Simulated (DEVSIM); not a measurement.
System: TiN/La2O3/p-GaAs capacitor, at 300 K.

Layer 1 from the left is La2O3, thickness (nm) 20.0. Layer 2 from the left is GaAs, thickness (nm) 1400, Na (cm⁻³) 2.2e17.

Metal gate on the left, work function 4.7 eV. Fixed charge at the semiconductor interface -6.8e11 cm⁻² (in units of +e); no interface traps.

Constants are typed, rounded textbook-type inputs, not results; the design itself was drawn at random and stands for no fabricated device. Values at 300 K.

La2O3: gap (eV) 5.8, affinity (eV) 1.8, permittivity 27. GaAs: gap (eV) 1.424, affinity (eV) 4.07, permittivity 12.9, Nc (cm⁻³) 4.7e17, Nv (cm⁻³) 9e18.

Simulated with DEVSIM: 1D Poisson equation in equilibrium, Boltzmann statistics, complete ionisation; no quantum confinement or tunnelling. Metal contacts follow the ideal Schottky-Mott rule: no Fermi-level pinning, no interface dipoles.

Problem. What does the simulation give for the flat-band voltage, the minimum of the low-frequency capacitance?

Solution. flat-band voltage -0.61 V; minimum of the low-frequency capacitance 0.120 μF/cm².
